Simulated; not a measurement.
## A series of runs on a (100) slab of Ti3Al (cut from a parent of space group no. 194; 16 atoms in the cell)

```yaml
crystal:
  lattice:
    - [4.67361, 0.00000, 0.00000]
    - [0.00000, 5.80115, 0.00000]
    - [0.00000, 0.00000, 22.26190]
  atoms:
    - { symbol: Ti, position: [0.25000, 0.24485, 0.46197] }
    - { symbol: Ti, position: [0.75000, 0.25515, 0.31444] }
    - { symbol: Ti, position: [0.75000, 0.74485, 0.31444] }
    - { symbol: Ti, position: [0.25000, 0.75515, 0.46197] }
    - { symbol: Ti, position: [0.25000, 0.00000, 0.35247] }
    - { symbol: Ti, position: [0.75000, 0.50000, 0.42394] }
    - { symbol: Ti, position: [0.25000, 0.74485, 0.68556] }
    - { symbol: Ti, position: [0.75000, 0.75515, 0.53804] }
    - { symbol: Ti, position: [0.75000, 0.24485, 0.53804] }
    - { symbol: Ti, position: [0.25000, 0.25515, 0.68556] }
    - { symbol: Ti, position: [0.25000, 0.50000, 0.57607] }
    - { symbol: Ti, position: [0.75000, 0.00000, 0.64753] }
    - { symbol: Al, position: [0.25000, 0.50000, 0.35094] }
    - { symbol: Al, position: [0.75000, 0.00000, 0.42547] }
    - { symbol: Al, position: [0.25000, 0.00000, 0.57453] }
    - { symbol: Al, position: [0.75000, 0.50000, 0.64906] }
```

Base run A: PBE, PAW files run with an electronic-structure code, self-consistent single point.

Its settings: basis.ecutwfc = 420 eV; kpoints.mp_grid.grid = 9 7 1; hamiltonian.xc = pbe; hamiltonian.pseudopotentials = {kind: paw} (the program's default PAW files); scf.occupations.method = fermi_dirac; scf.occupations.width = 0.1 eV.

The starting cell comes from a database of computed structures (which also holds hypothetical and non-ambient phases and stackings), without a prior relaxation at this level. The slab is cut from that crystal, and its faces are unrelaxed. Its lattice was rescaled in the plane by a random factor within 2.5 % of one. Spin polarisation is off.

ΔF is the free energy per atom less that of run A. 

Run A gave: largest force (eV/Å) 0.584; TS (meV/atom) 43.7.

Runs:
- B: scf.occupations.method, scf.occupations.width = gaussian, 0.2 eV
- C: scf.occupations.method, scf.occupations.width = gaussian, 0.3 eV
- D: scf.occupations.method, scf.occupations.width = fermi_dirac, 0.05 eV
- E: scf.occupations.method, scf.occupations.width = fermi_dirac, 0.2 eV
- F: scf.occupations.method, scf.occupations.width = methfessel_paxton, 0.05 eV
- G: scf.occupations.method, scf.occupations.width = methfessel_paxton, 0.3 eV
- H: scf.occupations.method, scf.occupations.width = cold, 0.05 eV
- I: scf.occupations.method, scf.occupations.width = cold, 0.3 eV

Question: What does run C change against A?

Answer: The free energy goes down by 7.6 meV/atom and the largest force hardly changes (0.584 to 0.580 eV/Å).

Question: What does run B change against A?

Answer: The free energy rises by 8.6 meV/atom and the largest force moves little (0.584 to 0.591 eV/Å).

```
run  ΔF (meV/atom)  largest force (eV/Å)  TS (meV/atom)
---  -------------  --------------------  -------------
A             0.00                 0.584           43.7
B              8.6                 0.591           25.6
C             -7.6                 0.580           59.4
D             16.3                 0.587           11.1
E            -68.9                 0.527          189.1
F             22.3                 0.567            0.2
G             22.5                 0.603           -4.5
H             22.3                 0.568            0.5
I             21.8                 0.585           -6.5
```

Keys are those of the program.
